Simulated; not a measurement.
What uniaxial strain ε_zz = +1.00 % does to BN

Take BN in the zinc blende structure (space group F-43m, No. 216; a = 3.6247 Å) as the base. Axes: x, y, z lie along the cube axes.

Perturbation: the cell is stretched by 1.00 % along z with no lateral relaxation, atoms relaxed at fixed cell.

Computed with PBE, no spin-orbit coupling. Settings: 16×16×16 k-points, 0.05 eV Fermi–Dirac smearing.

```json
[
 {"quantity": "volume per atom", "base": "5.95 Å³", "changed": "6.01 Å³", "shift": "+0.06 Å³"},
 {"quantity": "space group", "base": "F-43m (No. 216)", "changed": "I-4m2 (No. 119)", "shift": "–"},
 {"quantity": "shortest interatomic distance", "base": "1.570 Å", "changed": "1.575 Å", "shift": "+0.005 Å"},
 {"quantity": "energy relative to the base (free energy F)", "base": "0 meV/atom", "changed": "+1.4 meV/atom", "shift": "+1.4 meV/atom"},
 {"quantity": "pressure (mean of the normal stresses, compression positive)", "base": "0.0 kbar", "changed": "-36.3 kbar", "shift": "-36.3 kbar"},
 {"quantity": "band gap", "base": "4.46 eV", "changed": "4.36 eV", "shift": "-0.10 eV"},
 {"quantity": "gap character", "base": "–", "changed": "indirect, Γ → X", "shift": "–"},
 {"quantity": "smallest direct gap", "base": "8.79 eV", "changed": "8.69 eV", "shift": "-0.10 eV"},
 {"quantity": "electron mass", "base": "0.91 mₑ along k, 0.30 mₑ across (at X)", "changed": "0.91 mₑ along k, 0.30 mₑ across (at X)", "shift": "–"},
 {"quantity": "valence-band top at Γ (three highest levels, from the VBM)", "base": "0.00, 0.00, 0.00 eV", "changed": "0.00, 0.00, -0.10 eV", "shift": "–"},
 {"quantity": "valley order (the lowest conduction-band minima on the path, energy above the VBM, named in the base's zone)", "base": "X along ⟨100⟩ 4.46 eV", "changed": "X along [010] 4.36 eV; X along [001] 4.53 eV", "shift": "–"},
 {"quantity": "stress (xx, yy, zz, yz, xz, xy; compression positive)", "base": "–", "changed": "(-1.60, -1.60, -7.69, 0.00, 0.00, 0.00) GPa", "shift": "–"}
]
```

Final structure:

```yaml
crystal:
  lattice:
    - [0.00000, 1.81234, 1.83047]
    - [1.81234, 0.00000, 1.83047]
    - [1.81234, 1.81234, 0.00000]
  atoms:
    - { symbol: B, position: [0.00000, 0.00000, 0.00000] }
    - { symbol: N, position: [0.25000, 0.25000, 0.25000] }
```

Masses are band curvatures over ±0.01 Å⁻¹ around the edge. Along k means along the line from Γ to the band edge. Stability against distortions was not tested. k-point labels follow each cell's own Brillouin zone.
